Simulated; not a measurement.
Fluorite SrF2: smallest direct gap on the k points sampled by level of theory

No measured value is used here.

**Question.** Put these levels in order of the smallest direct gap on the k points sampled that they give for fluorite SrF2, smallest first: G0W0@HSE06, HSE06+SOC, LDA+SOC, r²SCAN+SOC.

**Answer.** LDA+SOC (6.64 eV), r²SCAN+SOC (7.65 eV), HSE06+SOC (9.06 eV), G0W0@HSE06 (11.73 eV)

At these levels the smallest gap is indirect and lower: r²SCAN+SOC 7.57, HSE06+SOC 8.99, LDA+SOC 6.57, G0W0@HSE06 11.62 eV. Computed values are for a static lattice. Spin–orbit coupling is included only where a level's name says +SOC; with heavier elements it mostly lowers gaps and can invert bands.  A ± on a computed value is a rough bar: the spread of its extrapolation, a floor set from checks against published values, or a statistical error. G0W0@HSE06: GW on a hybrid start was not checked against another program. Values are at the measured cell. Cutoffs and k meshes differ between the levels. The program's density-functional and Hartree–Fock values are scalar-relativistic unless marked +SOC, with PAW data made under PBE.
